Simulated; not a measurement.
Consider a periodic stack without vacuum, rock-salt TaN (1 1 1) on wurtzite ZnO (1 0 0) (film strained to the substrate, started from cuts of the bulks and a machine-learned relaxation; slabs Zn10O10 and N8Ta8, which can lie off the formulas): substrate slab Zn10O10, film N8Ta8, surface cells [[0, 1], [-1, 0]] and [[-1, 2], [-1, 0]], film strained by -2.1 and +5.0 %, outermost planes OZn/OZn and N/Ta as cut, which need not be the usual terminations and can put a slab off its formula. Its start:

```yaml
crystal:
  lattice:
    - [5.29379, 0.00000, -0.02620]
    - [0.00000, 3.27949, 0.08728]
    - [2.07176, 0.99671, 26.66182]
  atoms:
    - { symbol: Zn, position: [0.43452, 0.46391, 0.03501] }
    - { symbol: Zn, position: [0.93638, 0.38418, 0.10792] }
    - { symbol: O, position: [0.83538, 0.48147, 0.03827] }
    - { symbol: O, position: [0.31320, 0.38239, 0.10890] }
    - { symbol: Zn, position: [0.42532, 0.86351, 0.14399] }
    - { symbol: Zn, position: [0.89799, 0.81759, 0.21579] }
    - { symbol: O, position: [0.80408, 0.86736, 0.14372] }
    - { symbol: O, position: [0.27775, 0.81285, 0.21473] }
    - { symbol: Zn, position: [0.38335, 0.29344, 0.25197] }
    - { symbol: Zn, position: [0.85435, 0.26299, 0.32310] }
    - { symbol: O, position: [0.76330, 0.29972, 0.25055] }
    - { symbol: O, position: [0.23386, 0.23995, 0.32188] }
    - { symbol: Zn, position: [0.33725, 0.71957, 0.35978] }
    - { symbol: Zn, position: [0.81157, 0.72223, 0.42910] }
    - { symbol: O, position: [0.71791, 0.74534, 0.35779] }
    - { symbol: O, position: [0.18887, 0.61462, 0.42913] }
    - { symbol: Zn, position: [0.30282, 0.07546, 0.46991] }
    - { symbol: Zn, position: [0.88795, 0.37256, 0.52414] }
    - { symbol: O, position: [0.67205, 0.20327, 0.46699] }
    - { symbol: O, position: [0.06697, 0.87087, 0.52948] }
    - { symbol: N, position: [0.63011, 0.74969, 0.64329] }
    - { symbol: N, position: [0.12917, 0.26130, 0.64383] }
    - { symbol: N, position: [0.27312, 0.71295, 0.72905] }
    - { symbol: N, position: [0.75777, 0.19698, 0.72776] }
    - { symbol: N, position: [0.92383, 0.65874, 0.82350] }
    - { symbol: N, position: [0.38977, 0.13163, 0.81921] }
    - { symbol: N, position: [0.58020, 0.59100, 0.91685] }
    - { symbol: N, position: [0.04128, 0.07328, 0.91456] }
    - { symbol: Ta, position: [0.46311, 0.23225, 0.67454] }
    - { symbol: Ta, position: [0.96463, 0.75229, 0.67548] }
    - { symbol: Ta, position: [0.07067, 0.20938, 0.77252] }
    - { symbol: Ta, position: [0.59654, 0.65092, 0.77823] }
    - { symbol: Ta, position: [0.72026, 0.12439, 0.86582] }
    - { symbol: Ta, position: [0.24255, 0.60158, 0.87019] }
    - { symbol: Ta, position: [0.36961, 0.05772, 0.95526] }
    - { symbol: Ta, position: [0.89664, 0.53587, 0.96613] }
```

The start was prepared with a machine-learned potential, and the result is one local minimum, with the in-plane cell held and forces under 0.04 eV/Å; the film can end far from its bulk form.

The numbers are results of PBE (plane waves to 420 eV, PAW), not measurements. Scalar-relativistic, without spin–orbit coupling; the runs are not spin-polarised; PBE gaps are too small against experiment. Its k-point mesh 6×9×1, Fermi–Dirac width 0.05 eV.

Predict the relaxed interface.


```
Item                                                                                        Value
--------------------------------------------------------------------------------  ---------------
period                                                                                    26.58 Å
heights between the nearest atoms of the two slabs at the two interfaces          2.87 and 1.66 Å
Ta–Zn contacts across the interfaces within 1.22 times the sum of covalent radii   4, mean 2.94 Å
O–Ta contacts across the interfaces within 1.22 times the sum of covalent radii    1, mean 1.82 Å
```
